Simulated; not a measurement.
**Amorphous C$_{129}$**

It comes from a first-principles melt-quench run, relaxed afterwards. The hot cell started wider than the set density and was brought back towards it in steps. It is a model cell: composition and starting density were chosen by hand, and all elements were melted together. No dispersion term was used.

These are PBE, scalar-relativistic without spin-orbit coupling (plane waves to 420 eV, PAW) values and carry that method's errors. Geometry, pressure, stress and energy are those of the PBE run. Its sampling: a 2×2×2 Γ-centred mesh; Fermi-Dirac width 0.05 eV; no spin polarisation. The levels at the Fermi energy are partly filled. A closed spacing in one fast-quenched cell at PBE doesn't show the material to be a metal.

```yaml
number_of_atoms_in_the_cell: 129
Density (held, not predicted): 1.91 g/cm³
volume_per_atom: 10.44 Å³
Pressure on a 2×2×2 Γ-centred mesh: 0.15 GPa
Largest force and stress component on that mesh (the relaxation ran on one k-point at (1/4, 1/4, 1/4)): 0.18 eV/Å and 0.2 GPa
Energy relative to graphite (lowest mix at this level among the phases computed, not always the ambient ones): 0.774 eV/atom
Gap on a 2×2×2 Γ-centred mesh (PBE): within the smearing (under twice its width)
```

Cut-offs for bonds: C-C 1.78 Å.

```yaml
Mean coordination of C: 2.96 (15 with 2, 104 with 3, 10 with 4)
Mean C-C bond: 1.444 Å (spread 0.078 Å, 191 counted)
Bond angle at C: mean 119.2°, spread 19.9°
```

Its density started from a set value of 1.91 g/cm³. The quench (nominally 2800 K/ps over its main leg) was far faster than any real one, so the model tends to hold more defects than a real film. Values belong to this one cell and scatter from quench to quench. The volume was held where the preparation left it and the shape relaxed, at a PBE pressure of 0.1 GPa. On a 2×2×2 Γ-centred mesh force components of up to 0.18 eV/Å stay, since the relaxation ran on one k-point at (1/4, 1/4, 1/4).
